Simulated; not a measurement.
Take TiS$_{2}$ in the CdI2 type structure (space group P-3m1, No. 164; a = 3.410 Å, c = 5.742 Å; layered, stacked along the Cartesian z axis) as the base.

The other end (x = 1) is SnS2 in the CdI2 type structure (space group P-3m1, No. 164; layered, stacked along the Cartesian z axis): 23.09 Å³/atom, gap 1.76 eV.

Method: r2SCAN+rVV10, PAW, cutoff 500 eV, no spin-orbit coupling, earlier PAW set.

Before the change:

- Band gap: 0.13 eV
- Volume per atom: 19.28 Å³

Modification: a fraction x = 0.667 of the Ti sites is given to Sn, ordered in a cell of 9 atoms (starting symmetry P-3m1) and fully relaxed.

Starting cell:

```
CELL_PARAMETERS angstrom
     -1.77700    -3.07785     0.00000
     -1.77700     3.07785     0.00000
      0.00000     0.00000   -17.95066
ATOMIC_POSITIONS crystal
  Ti 0.00000 0.00000 0.00000
  Sn 0.00000 0.00000 0.66667
  Sn 0.00000 0.00000 0.33333
  S  0.66667 0.33333 0.91835
  S  0.66667 0.33333 0.58502
  S  0.66667 0.33333 0.25169
  S  0.33333 0.66667 0.74831
  S  0.33333 0.66667 0.41498
  S  0.33333 0.66667 0.08165
```

Q: Predict the new band gap, mean first-shell distances and volume per atom.

A: The band gap goes up by 0.64 eV, from 0.13 eV to 0.77 eV; the mean first-shell distances amounts to Ti–S 2.463 Å (end compound 2.420 Å), Sn–S 2.551 Å (end compound 2.572 Å); the volume per atom rises by 2.62 Å³ to 21.90 Å³.

These are small ordered cells, not random alloys; other orderings at the same x differ. No phonon test of stability was made. The final runs are not spin-polarised. The zero or small gap of TiS2 can change with the level of theory.
